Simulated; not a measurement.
Given:

```yaml
crystal:
  lattice:
    - [2.68847, 0.00000, 0.00000]
    - [1.34423, 2.32828, 0.00000]
    - [1.34423, -0.77609, 2.15314]
  atoms:
    - { symbol: Rh, position: [0.00000, 0.00000, 0.00000] }
```

No spin polarisation.

Level of theory: plane-wave PAW DFT at the LDA level (unnamed code 420 eV), no spin-orbit coupling. Γ-centred 30×30×30 mesh, Fermi–Dirac width 0.1 eV.

Estimate the band gap.

Zero.

What space group does the calculation give?

R-3m (No. 166).

Estimate the mean in-plane stress (compression positive).

-7.9 GPa.

The cells carry an imposed strain or load. No phonon test of stability was made. The final runs are not spin-polarised. The cell was made from Rh in the fcc (Cu type) structure (space group Fm-3m, No. 225) by this change: biaxial strain +1.25 %, plane normal [111], relaxed out of plane.
